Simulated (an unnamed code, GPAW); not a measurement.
A GPAW input for a self-consistent single point of SiNi (P2_13, 8 atoms in the cell) (DFT LDA (Perdew-Wang 92), plane waves, GPAW PAW datasets LDA (gpaw-data 1.0.1)):

```python
from ase import Atoms
from ase.units import GPa
from gpaw import GPAW

atoms = Atoms(['Si', 'Si', 'Si', 'Si', 'Ni', 'Ni', 'Ni', 'Ni'],
              cell=[[4.413616, 0.000000, 0.000000],
                    [0.000000, 4.413616, 0.000000],
                    [0.000000, 0.000000, 4.413616]],
              positions=[[2.882842, 0.676034, 1.530774],
                         [3.737582, 3.737582, 3.737582],
                         [0.676034, 1.530774, 2.882842],
                         [1.530774, 2.882842, 0.676034],
                         [1.546972, 3.753780, 2.866644],
                         [0.659836, 0.659836, 0.659836],
                         [3.753780, 2.866644, 1.546972],
                         [2.866644, 1.546972, 3.753780]],
              pbc=True)

calc = GPAW(mode={'name': 'pw', 'ecut': 800},
            xc='LDA',
            kpts=(9, 9, 9),
            occupations={'name': 'fermi-dirac', 'width': 0.1},
            nbands=-16,
            convergence={'density': 1e-05},
            symmetry={'symmorphic': False, 'tolerance': 0.0005},
            maxiter=120)

atoms.calc = calc

energy = atoms.get_potential_energy()
print('Energy (eV):', round(energy, 6))
forces = atoms.get_forces()
print('Forces (eV/Ang):')
print(forces.round(5))
stress = atoms.get_stress()
print('Stress (GPa, Voigt):', (stress / GPa).round(4))
```

**Question.** Give the unnamed-code input for the same structure, mesh, smearing and functional.

**Answer.** One input that does it (others would too):

Unnamed-code input:
```yaml
# SiNi
crystal:
  lattice:
    - [4.413616, 0.000000, 0.000000]
    - [0.000000, 4.413616, 0.000000]
    - [0.000000, 0.000000, 4.413616]
  atoms:
    - { symbol: Si, position: [0.653170, 0.153170, 0.346830] }
    - { symbol: Si, position: [0.846830, 0.846830, 0.846830] }
    - { symbol: Si, position: [0.153170, 0.346830, 0.653170] }
    - { symbol: Si, position: [0.346830, 0.653170, 0.153170] }
    - { symbol: Ni, position: [0.350500, 0.850500, 0.649500] }
    - { symbol: Ni, position: [0.149500, 0.149500, 0.149500] }
    - { symbol: Ni, position: [0.850500, 0.649500, 0.350500] }
    - { symbol: Ni, position: [0.649500, 0.350500, 0.850500] }
kpoints:
  mp_grid: { grid: [9, 9, 9] }
hamiltonian:
  xc: lda
  pseudopotentials: { paw: { folder: ./paw }, kind: paw }
scf:
  occupations: { method: fermi_dirac, width: 0.1 }
output:
  forces: true
  eigenvalues: true
  stress: true
```

Basis, cutoffs, solver keys and any potentials are the target program's own. This input uses DFT, LDA (PW92), plane waves, PAW files made with PBE. LDA parametrisations can differ slightly between programs.

The starting cell comes from a database of computed structures (which also holds hypothetical and non-ambient phases and stackings), without a prior relaxation at this level. For this run, on top of that: lattice scaled by 0.98.
